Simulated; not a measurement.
## Al2Au: response to strain

Start from Al2Au (space group Fm-3m, No. 225; a = 6.003 Å; relaxed with 0.1 eV smearing). Axes: x, y, z lie along the cube axes.

Strains are applied to the cell and any free atomic positions relax; under biaxial strain the out-of-plane vector relaxes too.

All numbers come from Kohn–Sham DFT with the PBEsol functional, run with PAW and 420 eV plane waves, no spin-orbit coupling.

Candidates:
(a) biaxial strain +2.08 %, plane normal [111], relaxed out of plane
(b) biaxial strain −0.42 %, plane normal [111], relaxed out of plane
(c) biaxial strain −1.67 %, plane normal [111], relaxed out of plane
(d) biaxial strain +2.50 %, plane normal [111], relaxed out of plane
(e) biaxial strain −0.83 %, plane normal [111], relaxed out of plane

Q: Order them by out-of-plane strain, highest first.

A: (c) biaxial strain −1.67 %, plane normal [111], relaxed out of plane (+1.53 %), (e) biaxial strain −0.83 %, plane normal [111], relaxed out of plane (+0.73 %), (b) biaxial strain −0.42 %, plane normal [111], relaxed out of plane (+0.36 %), (a) biaxial strain +2.08 %, plane normal [111], relaxed out of plane (-1.65 %), (d) biaxial strain +2.50 %, plane normal [111], relaxed out of plane (-1.95 %)

Whether these cells are dynamically stable was not tested.
